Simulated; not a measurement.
A calculation on chalcopyrite LiInTe₂ returned lattice constant a 6.528 Å, lattice parameter c 12.793 Å, equilibrium volume per atom 34.08 Å³/atom, bulk modulus 23.4 GPa, cohesive energy 2.83 eV/atom.

For reference: equilibrium volume per atom 31.88 Å³/atom (measured, temperature not stated, not corrected to a static lattice, from a published cell, pressure not stated; as tabulated in Ma and Brik (2014), arXiv:1410.7489).

Problem. Which level of theory produced these numbers?
A. r²SCAN
B. PBE
C. r²SCAN+rVV10
D. LDA

Solution. B, PBE

The others give: r²SCAN+rVV10 6.439 Å, 12.602 Å, 32.66 Å³/atom, 27.7 GPa, 3.07 eV/atom; r²SCAN 6.493 Å, 12.668 Å, 33.38 Å³/atom, 25.9 GPa, 2.91 eV/atom; LDA 6.313 Å, 12.470 Å, 31.06 Å³/atom, 28.6 GPa, 3.45 eV/atom.

Unless a cell is named, each level is at its own relaxed cell (LDA 31.06, PBE 34.10, r²SCAN 33.38, r²SCAN+rVV10 32.67 Å³/atom).

The program's density-functional and Hartree–Fock values are scalar-relativistic unless marked +SOC, with PAW data made under PBE.
